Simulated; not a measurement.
Surface energy of the (111) surface of bcc Nb in its 1x1 cell, outermost plane spacing 0.96 Å in the ideal cut, worked from total energies, which count from the potentials' own zero.

All values below come from r2SCAN, at the PBE geometry (plane waves to 500 eV, PAW).

Slab: 11 atoms, 9.6 Å thick at the start (thin: gaps and levels are the slab's own); k 9x9x1, smearing 0.1 eV, dipole-corrected; single point; on the structure that PBE left under its start's symmetry; no spin, no spin-orbit, no U.

```csv
quantity,value
"slab, Nb11",-50193.9096 eV
"bulk cell, Nb, on the slab's in-plane mesh",-4563.6312 eV
area of one face,18.987 Å²
```

Task: What surface energy follows, as the mean over the slab's two faces?

Result: the slab holds N = 11 bulk cells, so E(slab) − N·E(bulk) = 6.034 eV. Divided by 2A = 37.97 Å² this is 158.9 meV/Å², and with 1 eV/Å² = 16.02 J/m², γ = 2.55 J/m².
